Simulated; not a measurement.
Output of an unnamed-code run (abridged):

```
WARN dft: RAYON_NUM_THREADS=1 ignored (pool sized by the plan → 1); use --threads N
Pseudopotentials: kind: paw
Pseudopotential: Ti, paw, valence charge 12
Pseudopotential: S, paw, valence charge 6
Crystal: 3 atoms, lattice volume = 54.806 Å³
Basis set: ecut = 420 eV, 1099 PW (Γ), exchange–correlation on 48×48×80 points (8 copies of the dense FFT grid, shifted against one another)
Bands: 16, of which v1, the nominal top of the filled ones, is band 12 counted from 1 (11 counted from 0)
Symmetry: 12 space group operations
Space group: P-3m1 (ITA 164), of the structure as read, at distance tolerance 3.8e-5 Å
k-points: 192 of 1800
Initial density: superposition of atomic densities (neutral atoms: chi_scale 0, normalization atom), corrected by the library's trained network
Initial wavefunctions: pseudopotential atomic-orbital guess
Eigensolver: davidson
Functional: x = pbe(κ = 0.804, μ = 0.2195149727645171), c = pbe(β = 0.06672455060314922)
SCF iter   1: F=—  HF=-4307.621810 eV  |F-HF|=—  |Δ(HF+E_count)|=         —  Δρ=3.76e-3  dr2=1.38e-2  ethr=1.77e-3  ⟨swp⟩=5.0  Hψ=16664  notcnv=0
all-band conjugate gradients solve this SCF's bands
preconditioner: auto → Kerker (q_TF=auto, 2.378 Å⁻¹)
SCF iter   2: F=—  HF=-4307.620056 eV  |F-HF|=—  |Δ(HF+E_count)|=   1.75e-3  S|Δr|=    0.00e0  Δρ=1.81e-3  dr2=3.44e-3  ethr=5.73e-5  ⟨swp⟩=1.0  Hψ=4609  notcnv=0
SCF iter   3: F=—  HF=-4307.619947 eV  |F-HF|=—  |Δ(HF+E_count)|=   1.09e-4  S|Δr|=    0.00e0  Δρ=2.30e-4  dr2=9.27e-5  ethr=1.43e-5  ⟨swp⟩=1.9  Hψ=3334  notcnv=0
SCF iter   4: F=—  HF=-4307.619965 eV  |F-HF|=—  |Δ(HF+E_count)|=   1.83e-5  S|Δr|=    0.00e0  Δρ=8.13e-5  dr2=5.69e-6  ethr=3.86e-7  ⟨swp⟩=2.2  Hψ=4064  notcnv=0
SCF iter   5: F=—  HF=-4307.619966 eV  |F-HF|=—  |Δ(HF+E_count)|=   7.95e-7  S|Δr|=    0.00e0  Δρ=2.27e-5  dr2=7.13e-7  ethr=2.37e-8  ⟨swp⟩=2.0  Hψ=4150  notcnv=0
SCF iter   6: F=-4307.619966 eV  HF=-4307.619966 eV  |F-HF|=9.75e-9  |Δ(HF+E_count)|=   2.55e-7  S|Δr|=    0.00e0  Δρ=5.97e-6  dr2=3.97e-8  ethr=4.17e-10  ⟨swp⟩=5.5  Hψ=11474  notcnv=0
SCF 1 converged in 6 iterations: F = -4307.619966 eV  dr2 = 3.97e-8
SCF converged after 6 iterations
Stability not checked (fill_not_monotonic)
Free energy (F): -4307.619966 eV
Harris-Foulkes:  -4307.619966 eV  (|F-HF|=9.75e-9)
Internal energy: -4307.619387 eV  (E = F + TS)
E sigma→0 (E₀):  -4307.619773 eV
Entropy (-TS):   -0.000580 eV (-0.193 meV/atom)
Fermi energy:    8.437567 eV
--- Per-component energies (eV) ---
  E_band       = -200.741637
  E_kinetic    = 488.107296
  E_local      = -1542.018333  (includes V_loc(G=0)·N_el)
  E_nonlocal   = 62.890523
  E_hartree    = 634.163951
  E_xc         = -293.441626
  E_vxc        = -299.156794  (∫ρ·V_xc dr)
  E_paw        = -2247.076344  (= ΣΔE_a)
  E_vpaw       = -178.896389  (= ΣTr[D̂ρ^β])
  E_aug_tail   = 0.000131  (compensation charges beyond the density's cutoff)
  E_ewald      = -1410.244985
  E_smearing   = -0.000580  (= −TS)
  E_closure    = -0.000000  (closes the sum)
  Σ components = -4307.619966   (vs F -4307.619966, Δ=0.00e0)
--- Forces (eV/Å), atoms counted from 1 ---
  atom   1  Ti     0.00000000     0.00000000     0.00000000
  atom   2  S      0.00000000     0.00000000     0.38632301
  atom   3  S      0.00000000     0.00000000    -0.38632301
  max |Σ_I F_I| component: 1.85e-17 eV/Å
--- Stress (GPa, compression-positive) ---
        5.180635       0.000000       0.000000
        0.000000       5.180635      -0.000000
        0.000000       0.000000       5.840090
  P = ⅓ Tr σ = 5.4005 GPa (54.005 kbar)
  The stress holds the Pulay correction. Without it, at fixed plane waves, as pw.x and ABINIT print it: P = 5.3905 GPa
--- Band table (eV; the first three rows and the last of 192) ---
  k-point 0: bands = ["-49.0726", "-25.3248", "-25.2667", "-25.2667", "-5.5868", "-3.7511", "2.8362", "5.5437", "5.5437", "8.4358", "8.5655", "8.5655", "8.9471", "8.9471", "9.3724", "12.0758"]
  k-point 1: bands = ["-49.0726", "-25.3248", "-25.2667", "-25.2667", "-5.5449", "-3.8323", "2.9991", "5.5503", "5.5503", "8.0060", "8.5361", "8.5361", "8.9446", "8.9446", "9.6003", "12.1248"]
  k-point 2: bands = ["-49.0726", "-25.3249", "-25.2667", "-25.2667", "-5.4275", "-4.0404", "3.4475", "5.5665", "5.5665", "7.1981", "8.4676", "8.4676", "8.9376", "8.9376", "9.8696", "12.2434"]
  k-point 191: bands = ["-49.0555", "-25.3753", "-25.3753", "-25.2888", "-3.5391", "-3.5391", "3.8343", "3.8343", "4.4748", "5.2720", "6.1597", "6.1597", "9.6904", "9.9904", "9.9904", "12.2873"]
```

The structure:

```xyz
3
Lattice="1.6789 -2.9080 0.0000 1.6789 2.9080 0.0000 0.0000 0.0000 5.6128" Properties=species:S:1:pos:R:3 pbc="T T T"
Ti     0.0000     0.0000     0.0000
S      1.6789     0.9693     1.4032
S      1.6789    -0.9693     4.2096
```

### Question
Write an input that gives this output.

### Answer
Other spellings and defaults could give the same log, and not every line can be read from it. The input that was run (DFT, PBE, plane waves, default PAW files):

Unnamed-code input:
```yaml
# TiS2
crystal:
  lattice:
    - [1.67891400, -2.90796300, 0.00000000]
    - [1.67891400, 2.90796300, 0.00000000]
    - [0.00000000, 0.00000000, 5.61279000]
  atoms:
    - { symbol: Ti, position: [0.00000000, 0.00000000, 0.00000000] }
    - { symbol: S, position: [0.33333333, 0.66666667, 0.25000000] }
    - { symbol: S, position: [0.66666667, 0.33333333, 0.75000000] }
basis:
  ecutwfc: 420.0 eV
kpoints:
  mp_grid: { grid: [15, 15, 8] }
hamiltonian:
  xc: pbe
  pseudopotentials: { kind: paw }
scf:
  occupations: { method: cold, width: 0.1 eV }
output:
  forces: true
  eigenvalues: true
  stress: true
```

The starting cell has typed, rounded lattice constants, without a prior relaxation at this level. Its lattice was rescaled by a random factor within 2.5 % of one. Spin polarisation is off, so a magnetic state, if there is one, cannot be reached. With a pressure of about 5 GPa the cell is away from its equilibrium volume at this level. The unnamed code's pressure includes its estimate of the finite-basis (Pulay) stress.

The unnamed code is a first-principles code.
